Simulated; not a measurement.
Al3Sc: strain along the normal

Al3Sc (L1_2, Pm-3m, 16.885 Å³/atom at rest) under an equal strain ε in the (001) plane with the normal axis free, as in a coherent film. PBEsol in a plane-wave DFT program (PAW, default set), 420 eV, 14×14×14 Γ-centred mesh, Fermi-Dirac smearing 0.10 eV; ions are relaxed within the symmetry of each cell.

Here s stands for strain and y for normal strain.

```
strain (%)  normal strain (%)
----------  -----------------
-1.20                    0.54
-0.60                    0.27
0.00                     0.00
0.60                    -0.27
1.20                    -0.54
3.00                        ?
```

Using a straight line, estimate the missing y at s = 3.00 from the other rows, showing the fit.

Means: s 0, y 0.000. About the means, the sum of products is -1.6200 and the sum of squares of s is 3.6000; the slope is their ratio. Least squares gives y = 0.000 - 0.4500·s. Residuals (row less fit): 0.000, 0.000, 0.000, 0.000, 0.000; standard error 0.000 (degrees of freedom: 3). The slope, -0.45 ± 0.00, is the elastic response of the normal axis, −2C12/C11 for this plane. At the withheld row, y = 0.000 - 0.4500 × 3.0 = -1.350%. The calculation gives -1.40%, 0.050% below the prediction (2.6 % of the range of y in the table). The row lies outside the fitted rows, so this is an extrapolation. The fitted rows scatter only by rounding.

One order more, fitted to all 11 runs of the series, follows each within 0.01, so the law is smooth; the miss comes from its higher terms, the quadratic one giving only about half of it. In a metal these values are sensitive to mesh and smearing; energies are taken to zero smearing, stresses follow the free energy. Rows are the converged runs of the series near zero and its far end; series whose fitted rows scatter by over a few per cent of the range, as at a crossing or softening among them, aren't shown in this form. Most that stay on the fit to the last digits aren't either.
